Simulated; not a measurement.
The starting structures come from a database of crystals and need not be the phases stable at ambient conditions.

 Where the default PAW files enter, the runs use the earlier of the program's two default sets.

Evanescent states of GaP (R-3m, not sure to be the ambient phase, 4 atoms a cell, 21.0 Å³ an atom, -2 GPa at this level) along the normal of (101)

Method: r2SCAN (plane waves, PAW).

No gap correction and no spin-orbit coupling; mid-gap values are interpolated between computed energies.

Energies count from the valence-band top; κ is the least over a 8×6 mesh across the current.

```json
[
 {"E (eV)": "0.04", "κ (1/Å)": "0.030", "where": "Γ"},
 {"E (eV)": "0.10", "κ (1/Å)": "0.051", "where": "Γ"},
 {"E (eV)": "0.17", "κ (1/Å)": "0.064", "where": "Γ"},
 {"E (eV)": "0.24", "κ (1/Å)": "___", "where": "Γ"},
 {"E (eV)": "0.32", "κ (1/Å)": "___", "where": "Γ"},
 {"E (eV)": "0.39", "κ (1/Å)": "___", "where": "Γ"},
 {"E (eV)": "0.46", "κ (1/Å)": "___", "where": "Γ"},
 {"E (eV)": "0.53", "κ (1/Å)": "___", "where": "Γ"},
 {"E (eV)": "0.59", "κ (1/Å)": "___", "where": "Γ"},
 {"E (eV)": "0.67", "κ (1/Å)": "___", "where": "Γ"},
 {"E (eV)": "0.73", "κ (1/Å)": "___", "where": "Γ"},
 {"E (eV)": "0.81", "κ (1/Å)": "___", "where": "Γ"},
 {"E (eV)": "0.88", "κ (1/Å)": "0.112", "where": "off Γ"},
 {"E (eV)": "0.94", "κ (1/Å)": "0.093", "where": "off Γ"},
 {"E (eV)": "1.01", "κ (1/Å)": "0.064", "where": "off Γ"}
]
```

### Question
Fill in the missing entries.

### Answer

- 0.24, κ (1/Å): 0.075
- 0.32, κ (1/Å): 0.083
- 0.39, κ (1/Å): 0.091
- 0.46, κ (1/Å): 0.097
- 0.53, κ (1/Å): 0.102
- 0.59, κ (1/Å): 0.106
- 0.67, κ (1/Å): 0.110
- 0.73, κ (1/Å): 0.113
- 0.81, κ (1/Å): 0.116
